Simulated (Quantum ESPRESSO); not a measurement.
Input and output of a self-consistent single point for Mg14AlSb (P-6m2, 16 atoms in the cell) (Quantum ESPRESSO).

Computed with LDA (PZ), GBRV 1.5 ultrasoft (LDA) pseudopotentials (plane waves; Quantum ESPRESSO).

```
Mg14AlSb
1.0
    6.51523     0.00000     0.00000
   -3.25762     5.64236     0.00000
    0.00000     0.00000    10.54059
Mg Al Sb
14 1 1
Direct
  0.00031   0.50016   0.00000
  0.49984   0.99969   0.00000
  0.49984   0.50016   0.00000
  0.99920   0.49960   0.50000
  0.50040   0.00080   0.50000
  0.50040   0.49960   0.50000
  0.16724   0.83276   0.24732
  0.66552   0.83276   0.75268
  0.16724   0.33448   0.24732
  0.16724   0.83276   0.75268
  0.66552   0.83276   0.24732
  0.16724   0.33448   0.75268
  0.66667   0.33333   0.25029
  0.66667   0.33333   0.74971
  0.00000   0.00000   0.00000
  0.00000   0.00000   0.50000
```

Reference input (self-consistent single point, DFT, LDA (PZ), plane waves, GBRV 1.5 ultrasoft (LDA) pseudopotentials): ecutwfc = 40 Ry; ecutrho = 200 Ry; occupations = smearing; smearing = marzari-vanderbilt; degauss = 0.019992 Ry; potentials = {Mg: mg_lda_v1.4.uspp.F.UPF, Al: al_lda_v1.uspp.F.UPF, Sb: sb_lda_v1.4.uspp.F.UPF}; K_POINTS = automatic 6 6 3 0 0 0; conv_thr = 1e-09 Ry; mixing_beta = 0.4. This run's input differs from it in these lines:

```diff
@@ -18,3 +18,3 @@
    smearing = 'marzari-vanderbilt'
-   degauss = 0.019992
+   degauss = 0.0073499
 /
```

Output, abridged:

```
     Self-consistent Calculation

     iteration #  1     ecut=    40.00 Ry     beta= 0.40

     total energy              =   -1941.44447787 Ry
     estimated scf accuracy    <       4.13958573 Ry

     iteration #  2     ecut=    40.00 Ry     beta= 0.40

     total energy              =   -1940.84603393 Ry
     estimated scf accuracy    <       9.09962282 Ry

     iteration #  3     ecut=    40.00 Ry     beta= 0.40

     total energy              =   -1941.90894205 Ry
     estimated scf accuracy    <       1.76866554 Ry

   [... 7 blocks of this kind left out ...]

     iteration # 11     ecut=    40.00 Ry     beta= 0.40

     total energy              =   -1942.06072067 Ry
     estimated scf accuracy    <          1.3E-09 Ry

     iteration # 12     ecut=    40.00 Ry     beta= 0.40
     End of self-consistent calculation

     the Fermi energy is     5.3189 ev

!    total energy              =   -1942.06072067 Ry
     estimated scf accuracy    <          1.0E-10 Ry
     smearing contrib. (-TS)   =      -0.00008384 Ry
     internal energy E=F+TS    =   -1942.06063683 Ry

     convergence has been achieved in  12 iterations

     Forces acting on atoms (cartesian axes, Ry/au):

     atom    1 type  1   force =    -0.00095502   -0.00055138   -0.00000000
     atom    2 type  1   force =     0.00000000    0.00110276    0.00000000
     atom    3 type  1   force =     0.00095502   -0.00055138   -0.00000000
     atom    4 type  1   force =    -0.00070078   -0.00040459    0.00000000
     atom    5 type  1   force =     0.00000000    0.00080919    0.00000000
   [... lines left out ...]

     Total force =     0.009042     Total SCF correction =     0.000016

          total   stress  (Ry/bohr**3)                   (kbar)     P=      -44.30
  -0.00028050   0.00000000   0.00000000          -41.26        0.00        0.00
   0.00000000  -0.00028050   0.00000000            0.00      -41.26        0.00
   0.00000000   0.00000000  -0.00034240            0.00        0.00      -50.37

   JOB DONE.
```

The run converged in 12 iterations. Against the reference run the free energy hardly moves (within 1 meV/atom), the pressure stays at -4.43 GPa and the largest force goes from 0.063 to 0.084 eV/Å. Both runs use the same 6×6×3 k-mesh, and a narrower smearing needs a denser one, so part of the change in force may be k-mesh error.

The starting cell comes from a database of computed structures (which also holds hypothetical and non-ambient phases and stackings), without a prior relaxation at this level. Its lattice was rescaled by a random factor within 2.5 % of one. With a pressure of about -4 GPa the cell is away from its equilibrium volume at this level. The run gives no clean gap (levels at the Fermi energy touch, overlap or are partly filled at this smearing), which alone does not show that the compound is a metal.

Cost on one core of a shared machine: roughly 4 min.
